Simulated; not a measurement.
The reference is WS₂ (space group P6_3/mmc, No. 194; a = 3.154 Å, c = 12.141 Å; layered, stacked along the Cartesian z axis). Axes: x lies along a and z along c of the hexagonal cell.

The values are results of an electronic-structure code, PBE-D3(BJ), PAW, cutoff 420 eV, no SOC, not measurements.

It is then changed as follows: the cell is scaled by 1.0060 in all directions, atoms relaxed at fixed cell.

**Question.** Predict the stress tensor and what it implies for the stiffness.

**Answer.** Stress of the strained cell less that of the base (GPa, compression positive):
```
  -1.83    0.00    0.00
   0.00   -1.83    0.00
   0.00    0.00   -0.46
```

Then B = −ΔP/(ΔV/V₀) with ΔV/V₀ = 0.0181 gives secant stiffness values (nonlinear terms included at this strain): B (at held cell shape, above the free-shape value) ≈ 76 GPa.

Whether these cells are dynamically stable was not tested.
